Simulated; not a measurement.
How far PBE and r2SCAN part for EuO, pressure 0.7 GPa

The reference is EuO in the rock salt structure (space group Fm-3m, No. 225; a = 5.062 Å; ferromagnetic).

(Cell as relaxed with PBE.)

Levels (PAW): PBE (420 eV, without spin-orbit coupling); r2SCAN (500 eV, no spin-orbit coupling).

Each level relaxes its own structure.

```csv
base,PBE,r2SCAN
volume per atom,16.21 Å³,16.07 Å³
lattice parameter a,5.062 Å,5.047 Å
band gap,zero,zero
largest site moment,6.58 μB,6.65 μB
```

Perturbation: a hydrostatic pressure of 0.7 GPa.

```csv
quantity,PBE,r2SCAN
magnetic state,ferromagnetic,…
band gap,zero,…
lattice parameter a,5.050 Å,…
largest site moment,6.57 μB,…
```

**Question.** Predict the r2SCAN column.

**Answer.** 
- magnetic state, r2SCAN: ferromagnetic
- band gap, r2SCAN: zero
- lattice parameter a, r2SCAN: 5.036 Å
- largest site moment, r2SCAN: 6.64 μB

PBE's lattice parameter a lies 0.014 Å above r2SCAN's (0.3 %); PBE's largest site moment lies 0.07 μB below r2SCAN's; the two agree on the magnetic state and band gap. Neither level is exact; r2SCAN is the comparison here, not a measurement.

Other magnetic orders, which the real material may have, were not ruled out. The state of the 4f shell was not checked for lower solutions. Load acts through the strain it causes; cell and atoms are relaxed under it. Stability against distortions was not tested. No Hubbard U is applied, and correlation can decide whether such a compound is a metal.
